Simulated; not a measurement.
## Computed paths: Ti vacancy in TiRu (Pm-3m), neutral cell

Defect migration in TiRu (Pm-3m): Ti vacancy, neutral cell. All values below come from PBE, PAW (plane waves to 420 eV).

Cell of 36 host sites held at the relaxed PBE lattice; a 2×2×3 k-point mesh shifted by half a step; Fermi-Dirac width 0.10 eV, spin-restricted; finite-size errors left in. No zero-point or tunnelling terms. Forms of the defect that were not tried may lie lower.

Barriers: single points on a 3×3×5 k-point mesh shifted by half a step at the bands' geometries (they differ from the bands' own by up to 0.10 eV, and are uncertain by about as much).

```csv
Route,Start site over the lowest site run (eV),Hop (Å),Forward barrier (eV),Backward barrier (eV),Neighbours at the start,Neighbours at the saddle,Saddle order,"Forward, on the band's own sampling (eV)"
"Ru moves across to the other sublattice, leaving an antisite beside a new vacancy",0.00,2.49,1.90,0.92,"Ru at 3.06, 2 Ru at 3.07, 3 Ru at 3.10; 3 Ti at 2.63, 3 Ti at 2.65, Ti at 2.67 Å","2 Ru at 2.65, Ru at 2.74; Ti at 2.58, 2 Ti at 2.61, 2 Ti at 3.09, Ti at 3.20 Å","not checked, on a symmetry element",1.80
a nearby Ti atom hops onto the vacant site,0.00,2.94,2.63,2.63,"4 Ru at 2.63, 4 Ru at 2.70; 2 Ti at 3.07, 2 Ti at 3.08, Ti at 3.23 Å","3 Ru at 2.36, Ru at 2.36 Å","not checked, on a symmetry element",2.63
```

Paths come from nudged elastic bands with a climbing image. Of the routes that converged and passed our checks, the lowest saddle point lies 1.90 eV above the lowest of the sites run (Ru moves across to the other sublattice, leaving an antisite beside a new vacancy); other sites, such as split forms, and other routes may lie lower. A band can be held on a symmetry element, so unchecked saddle points there may be too high.
